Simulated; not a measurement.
System: ZrH₂ (I4/mmm, No. 139). Method: PBE-D3(BJ) (plane waves, PAW).

Run with plane-wave cutoff 520 eV, 22×22×22 k mesh, Fermi–Dirac smearing 0.05 eV, scalar-relativistic PAW data made under PBE.

Computed at the level's own relaxed cell.

Task: What does this level give for the lattice parameter a and c axis length?

Result: 
* **lattice parameter a**: 3.506 Å
* **c axis length**: 4.335 Å

Note: the relaxation could not lower the start's symmetry, so the cell can be a saddle point above a distorted one.

The computed numbers hold no vibrational or temperature effects.

It cost about 2.5 core-minutes (a rough figure) of CPU time.
